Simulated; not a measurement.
The starting structures come from a database of crystals and need not be the phases stable at ambient conditions.

Data:

```
IrMn
1.0
    2.66295     0.00000     0.00000
    0.00000     2.66295     0.00000
    0.00000     0.00000     3.66445
Mn Ir
1 1
Cartesian
  1.33147   1.33147   1.83222
  0.00000   0.00000   0.00000
```

The cell is taken as given; by PBEsol it stands under a pressure of -12.2 GPa.

Signs of the converged moments (0: under 0.4 μB), in the order of the atoms: + 0.

The collinear ferromagnetic order is imposed and was not compared with others. Real IrMn of this layered (L1₀) structure is an antiferromagnet, whose anisotropy can be quite different. The moments are laid along axes of the conventional cell, in Cartesian components: c = (0.00, 0.00, 1.00); a = (1.00, 0.00, 0.00); a+b = (0.71, 0.71, 0.00). Mesh 20×20×14, Fermi-Dirac width 0.05 eV; energies are free energies at that width, and shape anisotropy is left out.

Problem. How large is the magnetocrystalline anisotropy of this ferromagnetic state by PBEsol with self-consistent spin-orbit coupling?

Solution. Small: the directions lie within 0.05 meV a cell, under 0.1 meV a magnetic atom, which this mesh doesn't resolve reliably.
